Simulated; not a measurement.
Structure of molten Ge12Sb12Te28C4 (periodic cell): The frame is taken from the liquid, at a set temperature of 1100 K (the stretch ran at a mean of 1098 K), run with the CHGNet potential and a short-range wall. The volume is set by the preparation, not predicted. It is a model cell: composition and starting density were chosen by hand, and all elements were melted together. Levels lie close to the Fermi energy in this frame, and no moments were tried. The stretch lasted under a few ps.

```
CGe3Sb3Te7
1.0
   12.08085     0.00000     0.00000
    0.00000    12.08085     0.00000
    0.00000     0.00000    12.08085
Ge Sb Te C
12 12 28 4
Cartesian
 11.59985   8.57138   3.38217
  6.48292   4.94542  11.31198
  5.97954   3.02042   7.92103
 11.55604   3.70001  11.87131
  3.15388   4.61139   9.40450
  5.29143   7.71411   9.99004
  0.72658   4.19695   8.86623
  0.08603  11.17842   4.97842
  4.58722   0.28452  11.32672
  1.08409   9.50315   7.60694
  7.01377   4.63891   4.05464
 11.45259   5.54381   3.16605
 11.89500   1.83909   6.17144
  2.77949   0.55174   3.78000
  2.63766   4.20027   6.50647
  2.00424  10.70713   1.77413
  2.30661   0.44816   9.99558
  5.25443   9.43176   7.02139
  7.48182   9.87529   1.38251
  5.76037   6.46861   2.24014
 10.99580   0.03211   1.98874
  8.13874  11.33943  10.82670
 10.35508  11.06105   8.34475
  3.10413   1.09550   6.87872
  9.56823   0.56877   4.69958
  8.05078   8.86793   6.79788
  0.84659   2.64130   2.60475
  9.62280   1.62674  11.98458
  8.20407   3.65632   1.35936
 12.02393  10.83145  10.53542
  4.64386   9.08299   2.12998
  8.34237   3.20333   6.89696
  5.22817   0.43306   1.78290
  8.15892   4.14550   9.52681
  6.66324  11.44929   4.45519
 11.15182   5.87956  10.73763
  6.33177   0.65129   8.98091
 11.75612   4.86522   6.29283
  7.96601   7.96807  10.10348
 11.43665   1.64910   8.88212
  1.01436   7.97858   0.88234
 10.97185   8.18247   5.74524
 10.16349   8.95311   0.75604
  3.44197   9.05502   5.27878
  3.89479   6.65248   0.31003
  2.50958   2.48329  12.04781
  5.68322   5.22320   5.99836
  4.78117   3.16443   3.29533
  8.68125   7.07002   2.90756
  2.35702   7.40382   8.91300
  1.93269   6.04729   4.17664
  4.15608   9.99008   9.67780
  1.47595   0.09982   5.84367
  0.10026  10.41276   3.24892
  9.27997  10.69047   1.74684
  0.62624   6.92239   2.83970
```

Method: PBE-D3(BJ), scalar-relativistic without spin-orbit coupling, PAW (unnamed code default set, large-core Te) (plane waves to 420 eV). Sampling: one k-point at (1/4, 1/4, 1/4); Fermi-Dirac width 0.1 eV; no spin polarisation. One k-point is coarse where levels lie close to the Fermi energy, as here: forces can move by some tenths of an eV/Å on a denser mesh.

What static pressure (without the ions' kinetic part) does the frame have on this sampling and cutoff?

0.49 GPa

Which atoms bear the largest forces, and how large is the r.m.s. force component?

C56 (3.24 eV/Å along [0.04, 0.85, -0.53]), Te47 (2.98 eV/Å along [-0.68, 0.43, 0.59]), Ge12 (2.88 eV/Å along [-0.58, -0.80, -0.16]), Te44 (2.32 eV/Å along [-0.82, -0.17, -0.55]), C55 (2.24 eV/Å along [0.99, 0.10, -0.12]), Sb18 (2.12 eV/Å along [0.79, 0.48, 0.37]), Te42 (2.09 eV/Å along [-0.07, 0.01, 1.00]), Ge11 (2.07 eV/Å along [0.63, -0.48, -0.61]). The r.m.s. component is 0.80 eV/Å.
